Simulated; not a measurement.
Amorphous Si₃₀N₄₀, 70 atoms at 3.03 g/cm³, one PBE-relaxed geometry, zone centre. Methods: PBE, scalar-relativistic without spin-orbit coupling; r2SCAN, scalar-relativistic without spin-orbit coupling; HSE06, scalar-relativistic without spin-orbit coupling. Plane waves to 420 eV (r2SCAN 500 eV); exact exchange is cut at the cell's faces. At PBE the levels at the filled edge of the gap are localised (band-tail or defect states). The higher rungs were started with moments on some atoms, which died out.

The cell was made by melting and quenching with the CHGNet potential and then relaxed with DFT. N atoms were pushed apart under 1.9 Å during the dynamics, to hinder bonds among them. The hot cell started wider than the set density and was brought back towards it in steps. It is the lowest in DFT energy of 2 quenches. It is a model cell: composition and starting density were chosen by hand, and all elements were melted together. No dispersion term was used. A short ab initio anneal came between quench and relaxation. Its density started from a set value of 3.07 and ended at 3.03 g/cm³. The simulated quench (nominally 91 K/ps over its main leg) is rapid and tends to freeze in more defects than a deposited or slowly cooled glass has. One small periodic cell is one sample of the glass; other quenches scatter about these values. The volume was free in the relaxation, at fixed shape. Stress components on the final sampling reach 8.3 GPa.

The relaxation ran on the zone centre alone. At PBE the level gap is 2.41 eV on a 2×2×2 Γ-centred mesh, and the spacing at the zone centre alone 2.47 eV.

What zone-centre spacing does r2SCAN give, roughly?

2.87 eV (+0.40 eV against PBE).

What zone-centre spacing does HSE06 give, roughly?

3.76 eV (+1.29 eV against PBE).

The highest filled and the lowest empty state spread over these numbers of atoms (participation numbers): PBE: 5.8 and 11.7; r2SCAN: 6.3 and 10.8; HSE06: 9.4 and 10.6.
